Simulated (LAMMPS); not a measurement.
LAMMPS 22 Jul 2025, classical MD, Vashishta (SiO.1990.vashishta): SiO2, 5184 atoms.

```
Item                                                                                                        Value
-----------------------------------------------  ----------------------------------------------------------------
task                                                                                                      MD, nve
potential                                                                           Vashishta, SiO.1990.vashishta
copies of the repeat unit                                                                                   6×6×6
shape (slab and sphere leave vacuum in the box)                                                              bulk
neighbor skin                                                                                                 2 Å
neigh_modify                                                                            every 1 delay 0 check yes
newton                                                                                               on (default)
atom_modify sort (bins of 2 Å where set)                                                           1000 (default)
comm_style                                                                                        brick (default)
box                                                                                          43.8 × 43.8 × 43.8 Å
start                                            generated ideal β-cristobalite lattice, warmed in an untimed run
```

All runs start from one configuration, warmed at this fixed volume for 1000 steps under a thermostat at 300 K. The run at the shortest step has a mean temperature of 308 K and a mean pressure of -5.6 GPa.

Each run covers about 2.0 ps at constant energy (mean temperature 308 K at the shortest step); σ is the standard deviation over the printed steps. Each setting ran once; only counts and results are compared.

Steps tried: 0.5 fs, 1 fs, 2 fs, 2.5 fs, 4 fs, 5 fs, 8 fs, 10 fs, 16 fs, 20 fs, 32 fs.

### Question
What is the longest step at which the total energy fluctuates by under 2 % of the kinetic energy's fluctuation?

### Answer
2 fs. The run fails or blows up at 8 fs, 10 fs, 16 fs, 20 fs, 32 fs.

```tsv
time step	σ(E total)/σ(E kinetic)	last minus first total energy (meV/atom)	mean temperature (K)
0.5 fs	0.00097	under 0.001	308
1 fs	0.0038	−0.0016	307
2 fs	0.016	−0.0016	305
2.5 fs	0.026	+0.043	304
4 fs	0.072	+0.24	297
5 fs	0.32	+1.3	293
8 fs	stops: Lost atoms	—	—
10 fs	stops: Lost atoms	—	—
16 fs	stops: Lost atoms	—	—
20 fs	stops: Lost atoms	—	—
32 fs	stops: Lost atoms	—	—
```

The bar is a choice.
